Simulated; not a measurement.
Start from KMgF₃ in the cubic perovskite structure (space group Pm-3m, No. 221).

```xyz
5
Lattice="3.9913 0.0000 0.0000 0.0000 3.9913 0.0000 0.0000 0.0000 3.9913" Properties=species:S:1:pos:R:3 pbc="T T T"
K      0.0000     0.0000     0.0000
Mg     1.9957     1.9957     1.9957
F      1.9957     0.0000     1.9957
F      0.0000     1.9957     1.9957
F      1.9957     1.9957     0.0000
```

Computed with plane-wave PAW DFT at the PBEsol level (unnamed code 420 eV), scalar-relativistic without spin-orbit coupling.

Strains are applied to the cell and any free atomic positions relax.

One change was made to it. Results:

```csv
quantity,base,after
gap character,"indirect, R → Γ","indirect, R → Γ"
smallest direct gap,7.44 eV,7.31 eV
```

Question: Which of these changes matches the shifts?
A) isotropic strain +0.60 %
B) isotropic strain +1.80 %
C) isotropic strain +2.40 %
D) isotropic strain +1.20 %
E) isotropic strain +3.00 %

Answer: A, isotropic strain +0.60 %. The gap shrinks as the cell expands, with a mean deformation potential ΔEg/Δln V of -7.2 eV, so a drop this small matches the smallest of the listed strains.

Stability against distortions was not tested.
